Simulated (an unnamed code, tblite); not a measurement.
# Antifluorite Li₂O, band gap

Reference value: 8 eV (measured, temperature not stated, no zero-point or thermal correction; as tabulated in Das et al. (2018), arXiv:1807.05623).

| level (code) | value (eV) | cell (Å³/atom) | difference (eV) |
|---|---|---|---|
| GFN2-xTB (tblite) | 0.00 | 10.05 | -8.00 |
| LDA (unnamed code) | 4.87 (indirect) | 7.97 | -3.13 |
| BLYP (unnamed code) | 5.38 (indirect) | 7.97 | -2.62 |
| PBE (unnamed code) | 5.05 (indirect) | 7.97 | -2.95 |
| PBE-D4 (unnamed code) | 5.03 | 8.07 | -2.97 |
| r²SCAN (unnamed code) | 5.77 (indirect) | 7.97 | -2.23 |
| B3LYP (VWN-RPA form) (unnamed code) | 7.23 (indirect) | 7.97 | -0.77 |
| HSE06 (unnamed code) | 6.65 (indirect) | 7.97 | -1.35 |
| PBE0 (unnamed code) | 7.39 (indirect) | 7.97 | -0.61 |
| r²SCAN0 (unnamed code) | 7.84 (indirect) | 7.97 | -0.16 |
| Hartree–Fock (unnamed code) | 15.07 (indirect) | 7.97 | +7.07 |
| G0W0@PBEsol (unnamed code) | 7.80 (indirect) | 7.97 | -0.20 |

Leaving aside GFN2-xTB (doubt noted below): Once the reference is moved by up to 0.56 eV (a margin picked here for doubts on the reference and the settings, and for temperature and zero-point motion) and values within 0.03 eV count as equal, the nearest can be r²SCAN0 (-0.16 eV), G0W0@PBEsol (-0.20 eV) or PBE0 (-0.61 eV). Farthest off among them: Hartree–Fock (+7.07 eV).

Semilocal Kohn–Sham gaps run low as a rule, and all computed gaps are for a static lattice, while measured ones hold electron–phonon shifts unless said otherwise. A gap of zero means that the bands touch or overlap; how far they overlap is not shown.  PBE-D4: the gap is read on the k mesh of the run alone and can be too large. GFN2-xTB: the method was fitted mainly to molecules. Values are at the measured cell; GFN2-xTB at the level's own relaxed cell; PBE-D4 at the level's own equilibrium cell. Cutoffs and k meshes differ between the levels. The unnamed code's density-functional and Hartree–Fock values are scalar-relativistic unless marked +SOC, with PAW data made under PBE.

Differences are worked out from the printed values.

The unnamed code is a first-principles code.
